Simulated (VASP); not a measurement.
# Lattice constant a of rock-salt oxides and chalcogenides of divalent metals: PBEsol against PBE

VASP (plane waves, PAW); cells keep the symmetry of their structure type. Static lattice, each level at its own minimum.

Here x stands for PBE a and y for PBEsol less PBE.

```csv
solid,PBE a (Å),PBEsol less PBE (Å),cut-off (eV)
MgO,4.249,?,520
MgS,5.224,-0.045,520
PbS,6.009,-0.104,520
PbSe,6.217,-0.113,520
SnTe,6.407,-0.121,520
BaTe,7.089,-0.120,520
```

Fit y of the 5 rows that show it with a straight line. With u = x - 6.2, the rows have u = -0.9760, -0.1910, 0.0170, 0.2070, 0.8890. Means: u -0.010800, y -0.1006. About the means, the sum of products is -0.075296 and the sum of squares of u is 1.8219; the slope is their ratio. Least squares gives y = -0.1010 - 0.04133·u. Residuals (row less fit): 0.0157, -0.0109, -0.0113, -0.0114, 0.0177; standard error 0.0177 (degrees of freedom: 3). The slope is -0.0413 with a standard error of 0.013.

Estimate the missing y (x = 4.249); what did the run itself give?

u = -1.9510, so y = -0.1010 - 0.04133 × (-1.9510) = -0.0204 Å. The calculation gives -0.037 Å, 0.0166 Å below the prediction (19.8 % of the range of y in the table). The row lies outside the fitted rows, so this is an extrapolation. From the scatter of the fitted rows alone, a prediction at this place has a standard error of 0.0319 Å, so the miss is 0.5 times that.

SnTe stands in this structure, which distorts at low temperature. The rows are a random draw from the solids of this series computed here; series whose standard error about the line passes 12 to 30 % of the range of y, or with no trend, aren't shown in this form.
